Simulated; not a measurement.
AlAs under load (space group F-43m), PBE with spin-orbit coupling, rigid bands run with an electronic-structure code. Condition of this run: hydrostatic pressure of -3.6 GPa (compression positive) (the target of the relaxation). Band gap 1.45 eV, N_c = 1.95e19 cm⁻³ and N_v = 2.48e19 cm⁻³ at 300 K, conductivity masses of 0.332 mₑ (electrons) and 0.616 mₑ (holes). Take k_BT = 0.02585 eV.

Find the intrinsic carrier density and the intrinsic Fermi level.

n_i = √(N_c N_v) exp(−E_g/2k_BT) = 2.20e19 × exp(−28.04) = 1.5e7 cm⁻³. The level lies (k_BT/2) ln(N_v/N_c) = 3 meV from mid-gap (positive towards the conduction band). Each 0.1 eV added to the gap lowers n_i by a factor of 6.9.

What thermal injection velocity √(2k_BT/πm) limits a ballistic channel?

9.34e6 cm/s for electrons and 6.86e6 cm/s for holes, a ratio of √(m_h/m_e) = 1.36, for dilute carriers.

A film of it is 5 nm thick. Estimate the confinement energies in an infinite well.

ħ²π²/(2m t²) = 0.376 eV·nm²/(m/mₑ × t²) gives 45.3 meV for electrons and 24.4 meV for holes, so the gap would widen to about 1.52 eV. Finite barriers and nonparabolic bands lower this, and with several valleys or bands the heaviest mass along the normal sets the lowest level, not this average.

Rigid bands with the computed gap; masses take one relaxation time for all states. Geometry: cell and atoms relaxed with PBEsol.
